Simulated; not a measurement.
Take TaN in the rock salt structure (space group Fm-3m, No. 225; a = 4.375 Å) as the base.

Perturbation: C takes the place of N on all its sites; the structure is relaxed again.

Levels (PAW, earlier PAW set): PBEsol (420 eV, no spin-orbit coupling); r2SCAN (500 eV, spin-orbit coupling left out).

The geometry is relaxed with PBEsol.

```
Property           Value
---------------  -------
PBEsol pressure  0.0 GPa
```

Question: How does going to r2SCAN change the pressure?

Answer: The pressure goes from zero to 5.4 GPa.

Single points use the geometry relaxed with PBEsol. Their cutoffs differ, which shifts pressures a little. Whether these cells are dynamically stable was not tested. All final runs are without spin polarisation. An odd electron count without spin: TaC. This is not the structure that TaN has at room temperature and ambient pressure.
